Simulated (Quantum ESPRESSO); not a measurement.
**A self-consistent single point of ZnP4O16H16N2 (P-1, 39 atoms in the cell) with Quantum ESPRESSO**

Level of theory: PBEsol, GBRV 1.5 ultrasoft (PBESOL) pseudopotentials (plane waves; Quantum ESPRESSO 7.5).

The input file:

```fortran
&CONTROL
   calculation = 'scf'
   prefix = 'znp4h16(no8)2'
   outdir = './out'
   pseudo_dir = './'
   verbosity = 'high'
   tprnfor = .true.
   tstress = .true.
/
&SYSTEM
   ibrav = 0
   nat = 39
   ntyp = 5
   ecutwfc = 50
   ecutrho = 250
   occupations = 'smearing'
   smearing = 'methfessel-paxton'
   degauss = 0.0073499
/
&ELECTRONS
   conv_thr = 1e-10
   mixing_beta = 0.7
/
ATOMIC_SPECIES
Zn    65.3800  zn_pbesol_v1.uspp.F.UPF
P     30.9738  p_pbesol_v1.5.uspp.F.UPF
O     15.9990  o_pbesol_v1.2.uspp.F.UPF
H      1.0080  h_pbesol_v1.4.uspp.F.UPF
N     14.0070  n_pbesol_v1.2.uspp.F.UPF
ATOMIC_POSITIONS {crystal}
Zn    0.0000000000    0.5000000000    0.0000000000
P     0.2582300000    0.2105000000    0.7441400000
P     0.7417700000    0.7895000000    0.2558600000
P     0.8438700000    0.2589000000    0.7438100000
P     0.1561300000    0.7411000000    0.2561900000
O     0.2489000000    0.3567000000    0.8603000000
O     0.7511000000    0.6433000000    0.1397000000
O     0.4409000000    0.2373000000    0.5654000000
O     0.5591000000    0.7627000000    0.4346000000
H     0.5520000000    0.2690000000    0.5880000000
H     0.4480000000    0.7310000000    0.4120000000
O     0.2456000000    0.0158000000    0.8426000000
O     0.7544000000    0.9842000000    0.1574000000
O     0.0814000000    0.2336000000    0.6537000000
O     0.9186000000    0.7664000000    0.3463000000
O     0.8088000000    0.3815000000    0.8887000000
O     0.1912000000    0.6185000000    0.1113000000
O     0.7717000000    0.3292000000    0.5857000000
O     0.2283000000    0.6708000000    0.4143000000
O     0.7510000000    0.0646000000    0.8338000000
O     0.2490000000    0.9354000000    0.1662000000
H     0.7740000000    0.0220000000    0.9390000000
H     0.2260000000    0.9780000000    0.0610000000
O     0.0560000000    0.7172000000    0.7782000000
O     0.9440000000    0.2828000000    0.2218000000
H     0.1180000000    0.8050000000    0.7960000000
H     0.8820000000    0.1950000000    0.2040000000
H     0.1020000000    0.7050000000    0.6662000000
H     0.8980000000    0.2950000000    0.3338000000
N     0.5829000000    0.7101000000    0.7980000000
N     0.4171000000    0.2899000000    0.2020000000
H     0.4548000000    0.6850000000    0.8690000000
H     0.5452000000    0.3150000000    0.1310000000
H     0.5920000000    0.7150000000    0.6801000000
H     0.4080000000    0.2850000000    0.3199000000
H     0.6630000000    0.6220000000    0.8280000000
H     0.3370000000    0.3780000000    0.1720000000
H     0.6210000000    0.8190000000    0.8160000000
H     0.3790000000    0.1810000000    0.1840000000
K_POINTS {automatic}
2 2 2  0 0 0
CELL_PARAMETERS {bohr}
  13.1096461772     0.0000000000     0.0000000000
   0.4432466009    13.7228566355     0.0000000000
   4.7291473413     2.0696393900    13.6408746470
```

Log, with long lists cut:

```
     Message from routine setup:
     using ibrav=0 with symmetry is DISCOURAGED, use correct ibrav instead
     G-vector sticks info
     --------------------
     sticks:   dense  smooth     PW     G-vecs:    dense   smooth      PW
     Sum        3569    2861    791               163781   117269   16919

     bravais-lattice index     =            0
     lattice parameter (alat)  =      13.1096  a.u.
     unit-cell volume          =    2454.0178 (a.u.)^3
     number of atoms/cell      =           39
     number of atomic types    =            5
     number of electrons       =       162.00
     number of Kohn-Sham states=           97
     kinetic-energy cutoff     =      50.0000  Ry
     charge density cutoff     =     250.0000  Ry
     scf convergence threshold =      1.0E-10
     mixing beta               =       0.7000
     number of iterations used =            8  plain     mixing
     Exchange-correlation= SLA  PW   PSX  PSC
                           (   1   4  10   8   0   0   0)

     crystal axes: (cart. coord. in units of alat)
               a(1) = (   1.000000   0.000000   0.000000 )
               a(2) = (   0.033811   1.046776   0.000000 )
               a(3) = (   0.360738   0.157871   1.040522 )

     reciprocal axes: (cart. coord. in units 2 pi/alat)
               b(1) = (  1.000000 -0.032300 -0.341789 )
               b(2) = (  0.000000  0.955315 -0.144944 )
               b(3) = (  0.000000  0.000000  0.961056 )

     ./zn_pbesol_v1.uspp.F.UPF
     Pseudo is Ultrasoft, Zval = 20.0
     Using radial grid of  943 points,  6 beta functions with:
     Q(r) pseudized with  8 coefficients,  rinner =    1.100   1.100   1.100
                                                       1.100   1.100

     ./p_pbesol_v1.5.uspp.F.UPF
     Pseudo is Ultrasoft + core correction, Zval =  5.0
     Using radial grid of  903 points,  6 beta functions with:
   [... lines left out ...]
        37        H      tau(  37) = (  0.3370000  0.3780000  0.1720000  )
        38        H      tau(  38) = (  0.6210000  0.8190000  0.8160000  )
        39        H      tau(  39) = (  0.3790000  0.1810000  0.1840000  )

     number of k points=     8  Methfessel-Paxton smearing, width (Ry)=  0.0073
                       cart. coord. in units 2pi/alat
        k(    1) = (   0.0000000   0.0000000   0.0000000), wk =   0.2500000
        k(    2) = (   0.0000000   0.0000000  -0.4805281), wk =   0.2500000
        k(    3) = (   0.0000000  -0.4776573   0.0724718), wk =   0.2500000
        k(    4) = (   0.0000000  -0.4776573  -0.4080563), wk =   0.2500000
        k(    5) = (  -0.5000000   0.0161499   0.1708944), wk =   0.2500000
        k(    6) = (  -0.5000000   0.0161499  -0.3096337), wk =   0.2500000
        k(    7) = (  -0.5000000  -0.4615074   0.2433662), wk =   0.2500000
        k(    8) = (  -0.5000000  -0.4615074  -0.2371619), wk =   0.2500000

     Dense  grid:   163781 G-vectors     FFT dimensions: (  72,  72,  75)

     Smooth grid:   117269 G-vectors     FFT dimensions: (  60,  64,  72)

     Initial potential from superposition of free atoms

     starting charge     161.9990, renormalised to     162.0000
     Self-consistent Calculation

     iteration #  1     ecut=    50.00 Ry     beta= 0.70
     Davidson diagonalization with overlap

---- Real-time Memory Report at c_bands before calling an iterative solver
           586 MiB given to the printing process from OS
           399 MiB allocation reported by mallinfo(arena+hblkhd)
------------------
     ethr =  1.00E-02,  avg # of iterations =  4.2

     total energy              =   -1095.41523488 Ry
     estimated scf accuracy    <       7.18705975 Ry

     iteration #  2     ecut=    50.00 Ry     beta= 0.70
     Davidson diagonalization with overlap

---- Real-time Memory Report at c_bands before calling an iterative solver
           887 MiB given to the printing process from OS
           438 MiB allocation reported by mallinfo(arena+hblkhd)
------------------
     ethr =  4.44E-03,  avg # of iterations =  2.1

     total energy              =   -1097.48131710 Ry
     estimated scf accuracy    <       4.19747536 Ry

     iteration #  3     ecut=    50.00 Ry     beta= 0.70
   [... lines left out ...]
------------------
     ethr =  2.59E-03,  avg # of iterations =  2.0

     total energy              =   -1098.20768429 Ry
     estimated scf accuracy    <       0.11608452 Ry

   [... 9 blocks of this kind left out ...]

     iteration # 13     ecut=    50.00 Ry     beta= 0.70
     Davidson diagonalization with overlap

---- Real-time Memory Report at c_bands before calling an iterative solver
           909 MiB given to the printing process from OS
           466 MiB allocation reported by mallinfo(arena+hblkhd)
------------------
     ethr =  6.61E-13,  avg # of iterations =  2.9

     total energy              =   -1098.24790514 Ry
     estimated scf accuracy    <          1.4E-10 Ry

     iteration # 14     ecut=    50.00 Ry     beta= 0.70
     Davidson diagonalization with overlap

---- Real-time Memory Report at c_bands before calling an iterative solver
           909 MiB given to the printing process from OS
           466 MiB allocation reported by mallinfo(arena+hblkhd)
------------------
     ethr =  1.00E-13,  avg # of iterations =  3.6
     End of self-consistent calculation

          k = 0.0000 0.0000 0.0000 ( 14659 PWs)   bands (ev):

  -120.3042 -74.6936 -74.6691 -74.6596 -20.0932 -19.9799 -19.2646 -19.1970
   -19.1911 -19.1556 -18.4675 -18.4298 -18.0379 -18.0027 -17.0242 -16.8852
   -16.4781 -16.4291 -15.7773 -15.7505 -15.4959 -15.4888  -8.6062  -8.3591
    -7.4958  -7.3146  -7.3112  -7.2521  -7.2412  -7.1950  -7.1893  -7.0766
    -6.9442  -6.8231  -5.9794  -5.9595  -4.9666  -4.2328  -4.1738  -4.1418
    -3.8946  -3.4495  -3.3502  -3.0059  -2.9511  -2.8226  -2.8026  -2.4951
    -2.2655  -2.1692  -2.0416  -1.9665  -1.8179  -1.7029  -1.6451  -1.5154
    -1.3946  -1.1984  -0.8991  -0.6477  -0.6387  -0.5662  -0.4470  -0.3528
    -0.2718  -0.2136  -0.0171   0.0305   0.1868   0.2255   0.3112   0.4264
     0.7283   0.8631   0.9428   1.0776   1.2609   1.3559   1.4222   1.5445
     1.6365   6.9361   9.2640   9.3624   9.8257  10.0913  10.1260  10.4378
    10.5653  10.7334  10.7931  10.8485  10.9424  11.2217  11.3058  11.3206
    11.4868

     occupation numbers
     1.0000   1.0000   1.0000   1.0000   1.0000   1.0000   1.0000   1.0000
     1.0000   1.0000   1.0000   1.0000   1.0000   1.0000   1.0000   1.0000
     1.0000   1.0000   1.0000   1.0000   1.0000   1.0000   1.0000   1.0000
     1.0000   1.0000   1.0000   1.0000   1.0000   1.0000   1.0000   1.0000
     1.0000   1.0000   1.0000   1.0000   1.0000   1.0000   1.0000   1.0000
     1.0000   1.0000   1.0000   1.0000   1.0000   1.0000   1.0000   1.0000
     1.0000   1.0000   1.0000   1.0000   1.0000   1.0000   1.0000   1.0000
     1.0000   1.0000   1.0000   1.0000   1.0000   1.0000   1.0000   1.0000
     1.0000   1.0000   1.0000   1.0000   1.0000   1.0000   1.0000   1.0000
     1.0000   1.0000   1.0000   1.0000   1.0000   1.0000   1.0000   1.0000
     1.0000  -0.0000  -0.0000  -0.0000  -0.0000  -0.0000  -0.0000  -0.0000
    -0.0000  -0.0000  -0.0000  -0.0000  -0.0000  -0.0000  -0.0000  -0.0000
    -0.0000

          k = 0.0000 0.0000-0.4805 ( 14652 PWs)   bands (ev):

  -120.3042 -74.6936 -74.6691 -74.6596 -20.0621 -20.0019 -19.2609 -19.2167
   [... lines left out ...]
     the Fermi energy is     4.2945 ev
!    total energy              =   -1098.24790514 Ry
   [... lines left out ...]

     convergence has been achieved in  14 iterations

     Forces acting on atoms (cartesian axes, Ry/au):

     atom    1 type  1   force =     0.00000000    0.00000000    0.00000000
     atom    2 type  2   force =    -0.04235646   -0.04862564    0.03762642
     atom    3 type  2   force =     0.04235646    0.04862564   -0.03762642
     atom    4 type  2   force =     0.00333950    0.03105638   -0.05512683
     atom    5 type  2   force =    -0.00333950   -0.03105638    0.05512683
     atom    6 type  3   force =     0.01888347    0.06678050    0.03607035
   [... 28 lines left out ...]
     atom   35 type  4   force =     0.10872197    0.04335553    0.39580674
     atom   36 type  4   force =     0.28320367   -0.28343272    0.09973155
     atom   37 type  4   force =    -0.28320367    0.28343272   -0.09973155
     atom   38 type  4   force =     0.15383193    0.37506278    0.05670302
     atom   39 type  4   force =    -0.15383193   -0.37506278   -0.05670302

     Total force =     2.035068     Total SCF correction =     0.000013

          total   stress  (Ry/bohr**3)                   (kbar)     P=      284.66
   0.00187605   0.00045233   0.00028549          275.98       66.54       42.00
   0.00045233   0.00171235   0.00018882           66.54      251.90       27.78
   0.00028549   0.00018882   0.00221688           42.00       27.78      326.11

   JOB DONE.
```

The run converged in 14 iterations.

The starting cell comes from a database of published, mostly measured structures (it also holds non-ambient and calculated ones), without a prior relaxation at this level. Its lattice was rescaled by a random factor within 2.5 % of one. The O–H and N–H bonds are too short, as is usual for hydrogen positions from X-ray refinement: forces reach about 15 eV/Å and push the hydrogens outwards. These squeezed bonds also make up much of the pressure of about 28 GPa, so it doesn't tell how far the cell is from its equilibrium volume. Relax the hydrogens before reading the stress.

Cost on one core of a shared machine: roughly 10 min.
